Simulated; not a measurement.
# Point defect Cu vacancy (V_Cu) in CuAl2 (I4/mcm)

These are PBE, PAW (plane waves to 420 eV) values and carry that method's errors. Cell and caveats: 48-site cell; 4×4×4 shifted k-points; start: the Cu site; no Hubbard U; not converged in cell size; the relaxation kept the symmetry of the starting site; flagged in the runs: a host that isn't quite at rest in this cell.

Neighbours after relaxation, in Å: of the emptied site: two Cu at 2.38, eight Al at 2.52.

Formation energies E_f are those of the neutral cell. Chemical conditions: Al-rich (Δμ(Cu) = -0.48 eV; only phases computed here count, gases as isolated molecules at 0 K); Cu-rich (Δμ(Cu) = -0.39 eV, bounded by AlCu (P-1); only phases computed here count, gases as isolated molecules at 0 K). Reference phases: Cu: fcc Cu.

```tsv
charge	moment (μB)	largest move off a lattice site (Å)	E_f, Al-rich (eV)	E_f, Cu-rich (eV)
0	not spin-polarised	0.07	0.58	0.67
```

Flagged in the runs: a host that isn't quite at rest in this cell.

All states together cost about 7 core-minutes (a rough figure).
